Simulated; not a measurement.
```yaml
crystal:
  lattice:
    - [5.51519, -0.19138, 0.00000]
    - [-0.14062, 4.05243, 0.00000]
    - [0.00000, 0.00000, 7.65291]
  atoms:
    - { symbol: Ge, position: [0.78599, 0.74651, 0.10322] }
    - { symbol: Ge, position: [0.21401, 0.25349, 0.89678] }
    - { symbol: Ge, position: [0.71401, 0.25349, 0.60322] }
    - { symbol: Ge, position: [0.28599, 0.74651, 0.39678] }
    - { symbol: Rh, position: [0.47323, 0.74658, 0.70602] }
    - { symbol: Rh, position: [0.52677, 0.25342, 0.29398] }
    - { symbol: Rh, position: [0.02677, 0.25342, 0.20602] }
    - { symbol: Rh, position: [0.97323, 0.74658, 0.79398] }
    - { symbol: Rh, position: [0.33476, 0.75694, 0.06982] }
    - { symbol: Rh, position: [0.66524, 0.24306, 0.93018] }
    - { symbol: Rh, position: [0.16524, 0.24306, 0.56982] }
    - { symbol: Rh, position: [0.83476, 0.75694, 0.43018] }
```

No spin polarisation.

Method: DFT with PBE, PAW potentials and a 420 eV plane-wave cutoff, without spin-orbit coupling, earlier PAW set. Γ-centred 7×9×5 mesh, Fermi–Dirac width 0.05 eV.

Predict the pressure, band gap and space group.

The pressure (mean of the normal stresses, compression positive) is 1.0 GPa and the band gap is zero. The space group is P2_1/c (No. 14).

The cells carry an imposed strain or load. No phonon test of stability was made. All final runs are without spin polarisation. The cell was made from Rh₂Ge (space group Pnma, No. 62) by this change: tensor shear ε_xy = −3.47 %.
